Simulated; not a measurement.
An input for Ta 3C with intrinsic stacking, 8 layers (in a parent form that need not be the stable one):

Input:
```yaml
crystal:
  lattice:
    - [2.986996748, -0.00000003, 0.000000021]
    - [-1.49349835, 2.586815079, -0.000000029]
    - [0.000000137, -0.000000137, 19.510981358]
  atoms:
    - { symbol: Ta, position: [0.0, 0.0, 0.0] }
    - { symbol: Ta, position: [0.3333333, 0.6666667, 0.125] }
    - { symbol: Ta, position: [0.6666667, 1.3333333, 0.25] }
    - { symbol: Ta, position: [0.0, 0.0, 0.375] }
    - { symbol: Ta, position: [0.3333333, 0.6666667, 0.5] }
    - { symbol: Ta, position: [0.6666667, 1.3333333, 0.625] }
    - { symbol: Ta, position: [0.0, 0.0, 0.75] }
    - { symbol: Ta, position: [0.3333333, 0.6666667, 0.875] }
basis:
  ecutwfc: 420
  ecutrho_ratio: 4
  xc_grid: 2
kpoints:
  mp_grid: { grid: [27, 27, 6] }
hamiltonian:
  xc: pbe
  dispersion: none
  pseudopotentials: { kind: paw }
scf:
  n_extra_bands: 21
  occupations: { method: fermi_dirac, width: 0.1 }
output:
  forces: true
  stress: true
relax:
  f_tol: 0.01
  max_steps: 60
  cell: { fix: [a, b, gamma], stress_tol: 0.03 }
```

Level of theory: PBE (plane waves to 420 eV, PAW). Spin–orbit coupling is left out; the runs are not spin-polarised. Its k-point mesh 27×27×6, Fermi–Dirac width 0.1 eV.

Write the closing report of this run, without the band table and long remarks, to eight decimals at most.


```
SCF converged after 8 iterations
Free energy (F): -79456.096188 eV
Harris-Foulkes:  -79456.096188 eV  (|F-HF|=0.00e0)
Internal energy: -79455.743072 eV  (E = F + TS)
E sigma→0 (E₀):  -79455.919630 eV
Entropy (-TS):   -0.353115 eV (-44.139 meV/atom)
Fermi energy:    17.972857 eV
--- Per-component energies (eV) ---
  E_band       = -940.071385
  E_kinetic    = 2916.414230
  E_local      = -4620.136244  (includes V_loc(G=0)·N_el)
  E_nonlocal   = 113.073212
  E_hartree    = 1588.590083
  E_xc         = -1743.528391
  E_vxc        = -1626.733230  (∫ρ·V_xc dr)
  E_paw        = -67170.276754  (= ΣΔE_a)
  E_vpaw       = -899.870840  (= ΣTr[D̂ρ^β])
  E_aug_tail   = 0.001320  (compensation charges beyond the density's cutoff)
  E_ewald      = -10539.880527
  E_smearing   = -0.353115  (= −TS)
  E_closure    = 0.000000  (closes the sum)
  Σ components = -79456.096188   (vs F -79456.096188, Δ=0.00e0)
--- Forces (eV/Å), atoms counted from 1 ---
  atom   1  Ta    0.00000000     0.00000000     0.00143370
  atom   2  Ta     0.00000000    0.00000000    -0.00091052
  atom   3  Ta    0.00000000     0.00000000     0.00025842
  atom   4  Ta     0.00000000    0.00000000    -0.00032705
  atom   5  Ta    0.00000000     0.00000000     0.00032705
  atom   6  Ta     0.00000000    0.00000000    -0.00025842
  atom   7  Ta    0.00000000     0.00000000     0.00091052
  atom   8  Ta     0.00000000    0.00000000    -0.00143370
  max |Σ_I F_I| component: 2.89e-18 eV/Å
--- Stress (GPa, compression-positive) ---
       -1.964840      0.000000      0.000000
       0.000000      -1.964840       0.000000
       0.000000       0.000000       0.005350
  P = ⅓ Tr σ = -1.3081 GPa (-13.081 kbar)
--- Relaxed structure (4 steps of the walk, 3 accepted, 1 SCFs on fresh bases) ---
  F+E_penalty+E_count = -79456.09618758 eV   max|allowed force component| = 1.434e-3 eV/Å   (the final SCF, on the basis selected at the relaxed cell)
  cell:  # Å, volume = 151.7132 Å³
    - [2.98699675, -2.88564063e-8, 0.0]
    - [-1.49349835, 2.58681508, 0.0]
    - [0.0, 1.27590730e-9, 19.63465290]
  atoms:
    - { symbol: Ta, position: [0.0, 0.0, 0.00069335] }
    - { symbol: Ta, position: [0.33333333, 0.66666667, 0.12658258] }
    - { symbol: Ta, position: [0.66666667, 1.33333333, 0.25121688] }
    - { symbol: Ta, position: [0.0, 0.0, 0.37547959] }
    - { symbol: Ta, position: [0.33333333, 0.66666667, 0.49952041] }
    - { symbol: Ta, position: [0.66666667, 1.33333333, 0.62378312] }
    - { symbol: Ta, position: [0.0, 0.0, 0.74841742] }
    - { symbol: Ta, position: [0.33333333, 0.66666667, 0.87430665] }
```

Cost: about 17 core-minutes (a rough figure).
